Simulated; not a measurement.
Consider interstitial Li in quartz-type GeO2, charge state +1. Level of theory: PBE, PAW (plane waves to 420 eV).

72-site cell at the relaxed PBE lattice, the Γ point alone, smearing 0.01 eV, spin-restricted, no finite-size correction. No zero-point or tunnelling terms. The host's phase is taken as given; its stability against other phases was not computed. The charge state is imposed; whether it is stable for some Fermi level was not computed. Sites that were not tried may lie lower.

Barriers: single points on a 2×2×2 k-point mesh shifted by half a step along c at the bands' geometries.

Relaxed starting cell (atoms counted from 1):

```
LiGe24O48
1.0
   10.18037     0.00000     0.00000
   -5.09018     8.81646     0.00000
    0.00000     0.00000    11.53484
Ge O Li
24 48 1
Direct
  0.00626   0.23025   0.16337
  0.99942   0.22800   0.66720
  0.99874   0.72625   0.16315
  0.99859   0.72489   0.67065
  0.50196   0.23433   0.16280
  0.49849   0.22494   0.66643
  0.50155   0.72962   0.16549
  0.50073   0.72815   0.66563
  0.27310   0.27408   0.99484
  0.27197   0.27281   0.50234
  0.27312   0.77410   0.99904
  0.26724   0.76472   0.50266
  0.77200   0.27080   0.99987
  0.77131   0.26930   0.49994
  0.77103   0.77105   0.99825
  0.77556   0.76874   0.50214
  0.21876   0.99953   0.33275
  0.22684   0.99950   0.83275
  0.22719   0.49824   0.33379
  0.22742   0.50210   0.83117
  0.74561   0.99946   0.33276
  0.72671   0.99949   0.83275
  0.72845   0.50080   0.33163
  0.72487   0.49690   0.83428
  0.15689   0.20289   0.11978
  0.15029   0.20048   0.62333
  0.15333   0.70374   0.12245
  0.15037   0.69893   0.62543
  0.64959   0.19984   0.12246
  0.64606   0.19376   0.61887
  0.65176   0.70186   0.12242
  0.65070   0.69912   0.62148
  0.30334   0.45033   0.45365
  0.30152   0.45255   0.95205
  0.31013   0.94371   0.44021
  0.30097   0.95261   0.95501
  0.79916   0.44505   0.45075
  0.79920   0.44871   0.95547
  0.81213   0.94982   0.45535
  0.80012   0.94927   0.95332
  0.36589   0.05535   0.22526
  0.34781   0.04644   0.71045
  0.35361   0.55386   0.21465
  0.35001   0.55025   0.71002
  0.86176   0.04917   0.21017
  0.85030   0.04977   0.71215
  0.85258   0.54872   0.21183
  0.84857   0.54639   0.71343
  0.45084   0.30004   0.04000
  0.44907   0.29531   0.54302
  0.45185   0.80525   0.04661
  0.44934   0.79921   0.54307
  0.95100   0.29981   0.04401
  0.94931   0.29710   0.54299
  0.94941   0.79861   0.04217
  0.95355   0.79609   0.54573
  0.19072   0.14542   0.38321
  0.19713   0.14931   0.87591
  0.19317   0.64359   0.38111
  0.19872   0.65094   0.87871
  0.69465   0.13572   0.38175
  0.69643   0.14757   0.87961
  0.70062   0.64980   0.37944
  0.69357   0.64488   0.87961
  0.05033   0.34926   0.28604
  0.04811   0.35422   0.78579
  0.04484   0.85358   0.28232
  0.04737   0.84960   0.78960
  0.54903   0.35557   0.28427
  0.54728   0.34814   0.78672
  0.55841   0.86313   0.28375
  0.54838   0.85134   0.78592
  0.48378   0.99942   0.33266
```
Cell charge +1.

End state 1 differs by these moves (Å; atoms that move under 0.08 Å are left out):

```json
[
 {"atom": "5", "element": "Ge", "Δx": "0.04", "Δy": "-0.06", "Δz": "0.04"},
 {"atom": "6", "element": "Ge", "Δx": "-0.04", "Δy": "0.07", "Δz": "0.04"},
 {"atom": "12", "element": "Ge", "Δx": "-0.07", "Δy": "-0.09", "Δz": "-0.03"},
 {"atom": "14", "element": "Ge", "Δx": "0.05", "Δy": "0.11", "Δz": "0.00"},
 {"atom": "17", "element": "Ge", "Δx": "0.11", "Δy": "-0.01", "Δz": "0.00"},
 {"atom": "21", "element": "Ge", "Δx": "-0.12", "Δy": "-0.01", "Δz": "-0.03"},
 {"atom": "28", "element": "O", "Δx": "-0.06", "Δy": "-0.10", "Δz": "-0.04"},
 {"atom": "30", "element": "O", "Δx": "-0.10", "Δy": "-0.03", "Δz": "-0.13"},
 {"atom": "35", "element": "O", "Δx": "-0.03", "Δy": "-0.02", "Δz": "0.12"},
 {"atom": "37", "element": "O", "Δx": "0.06", "Δy": "0.09", "Δz": "-0.02"},
 {"atom": "41", "element": "O", "Δx": "-0.08", "Δy": "-0.06", "Δz": "-0.13"},
 {"atom": "45", "element": "O", "Δx": "-0.12", "Δy": "0.00", "Δz": "-0.04"},
 {"atom": "50", "element": "O", "Δx": "-0.03", "Δy": "0.10", "Δz": "0.06"},
 {"atom": "52", "element": "O", "Δx": "-0.10", "Δy": "0.05", "Δz": "0.07"},
 {"atom": "54", "element": "O", "Δx": "0.00", "Δy": "0.11", "Δz": "0.08"},
 {"atom": "55", "element": "O", "Δx": "-0.01", "Δy": "0.07", "Δz": "0.05"},
 {"atom": "57", "element": "O", "Δx": "0.11", "Δy": "0.01", "Δz": "-0.02"},
 {"atom": "61", "element": "O", "Δx": "-0.03", "Δy": "-0.01", "Δz": "0.12"},
 {"atom": "66", "element": "O", "Δx": "0.06", "Δy": "-0.04", "Δz": "0.05"},
 {"atom": "67", "element": "O", "Δx": "0.09", "Δy": "-0.05", "Δz": "0.08"},
 {"atom": "69", "element": "O", "Δx": "0.07", "Δy": "-0.08", "Δz": "0.06"},
 {"atom": "71", "element": "O", "Δx": "-0.01", "Δy": "-0.11", "Δz": "0.07"},
 {"atom": "73", "element": "Li", "Δx": "0.25", "Δy": "0.15", "Δz": "1.93"}
]
```

**Question.** What forward and backward barriers to end state 1 does PBE, PAW give?

**Answer.** forward 0.17 eV, backward 0.17 eV; at the saddle point atom 73 has neighbours 2 O at 1.92, O at 2.09, O at 2.10 Å. The saddle point's order was not checked, and it lies on a symmetry element of the cell, where a band can be held.

End state 2 differs by these moves (Å; atoms that move under 0.08 Å are left out):

```json
[
 {"atom": "3", "element": "Ge", "Δx": "0.05", "Δy": "0.09", "Δz": "0.06"},
 {"atom": "5", "element": "Ge", "Δx": "0.05", "Δy": "-0.05", "Δz": "0.05"},
 {"atom": "7", "element": "Ge", "Δx": "0.16", "Δy": "-0.07", "Δz": "-0.06"},
 {"atom": "9", "element": "Ge", "Δx": "0.02", "Δy": "-0.06", "Δz": "0.05"},
 {"atom": "10", "element": "Ge", "Δx": "-0.03", "Δy": "0.10", "Δz": "0.03"},
 {"atom": "12", "element": "Ge", "Δx": "0.00", "Δy": "0.11", "Δz": "0.00"},
 {"atom": "15", "element": "Ge", "Δx": "0.13", "Δy": "0.02", "Δz": "-0.05"},
 {"atom": "16", "element": "Ge", "Δx": "-0.08", "Δy": "0.01", "Δz": "-0.03"},
 {"atom": "17", "element": "Ge", "Δx": "-0.03", "Δy": "0.11", "Δz": "0.08"},
 {"atom": "19", "element": "Ge", "Δx": "0.06", "Δy": "0.08", "Δz": "-0.03"},
 {"atom": "21", "element": "Ge", "Δx": "-0.18", "Δy": "0.03", "Δz": "-0.01"},
 {"atom": "27", "element": "O", "Δx": "0.11", "Δy": "0.24", "Δz": "0.11"},
 {"atom": "28", "element": "O", "Δx": "-0.06", "Δy": "-0.10", "Δz": "-0.14"},
 {"atom": "31", "element": "O", "Δx": "0.15", "Δy": "-0.03", "Δz": "-0.05"},
 {"atom": "32", "element": "O", "Δx": "-0.06", "Δy": "-0.06", "Δz": "-0.04"},
 {"atom": "33", "element": "O", "Δx": "-0.07", "Δy": "0.10", "Δz": "0.06"},
 {"atom": "35", "element": "O", "Δx": "-0.16", "Δy": "0.09", "Δz": "0.15"},
 {"atom": "36", "element": "O", "Δx": "0.13", "Δy": "-0.02", "Δz": "-0.09"},
 {"atom": "39", "element": "O", "Δx": "-0.17", "Δy": "-0.02", "Δz": "-0.01"},
 {"atom": "43", "element": "O", "Δx": "0.13", "Δy": "-0.05", "Δz": "-0.03"},
 {"atom": "45", "element": "O", "Δx": "-0.06", "Δy": "0.05", "Δz": "0.07"},
 {"atom": "47", "element": "O", "Δx": "0.09", "Δy": "0.07", "Δz": "0.03"},
 {"atom": "49", "element": "O", "Δx": "0.01", "Δy": "-0.06", "Δz": "0.06"},
 {"atom": "50", "element": "O", "Δx": "-0.03", "Δy": "0.10", "Δz": "0.03"},
 {"atom": "51", "element": "O", "Δx": "0.07", "Δy": "-0.06", "Δz": "-0.01"},
 {"atom": "52", "element": "O", "Δx": "-0.04", "Δy": "0.10", "Δz": "0.11"},
 {"atom": "55", "element": "O", "Δx": "0.12", "Δy": "0.03", "Δz": "-0.02"},
 {"atom": "56", "element": "O", "Δx": "-0.10", "Δy": "0.06", "Δz": "0.02"},
 {"atom": "57", "element": "O", "Δx": "-0.01", "Δy": "0.16", "Δz": "-0.02"},
 {"atom": "58", "element": "O", "Δx": "0.01", "Δy": "-0.08", "Δz": "0.06"},
 {"atom": "59", "element": "O", "Δx": "0.23", "Δy": "0.29", "Δz": "-0.16"},
 {"atom": "60", "element": "O", "Δx": "-0.03", "Δy": "-0.12", "Δz": "0.09"},
 {"atom": "61", "element": "O", "Δx": "-0.06", "Δy": "0.11", "Δz": "-0.04"},
 {"atom": "64", "element": "O", "Δx": "0.09", "Δy": "0.04", "Δz": "-0.05"},
 {"atom": "65", "element": "O", "Δx": "0.00", "Δy": "0.13", "Δz": "-0.01"},
 {"atom": "67", "element": "O", "Δx": "0.00", "Δy": "0.08", "Δz": "0.06"},
 {"atom": "68", "element": "O", "Δx": "0.07", "Δy": "-0.05", "Δz": "-0.02"},
 {"atom": "71", "element": "O", "Δx": "-0.03", "Δy": "-0.05", "Δz": "-0.11"},
 {"atom": "72", "element": "O", "Δx": "0.05", "Δy": "-0.05", "Δz": "0.07"},
 {"atom": "73", "element": "Li", "Δx": "-0.54", "Δy": "-1.23", "Δz": "-0.95"}
]
```

**Question.** Predict the forward and backward barriers to end state 2 from PBE, PAW.

**Answer.** forward 0.23 eV, backward 0.035 eV; at the saddle point atom 73 has neighbours O at 1.88, O at 1.97, O at 2.18, O at 2.29 Å. The saddle point's order was not checked.
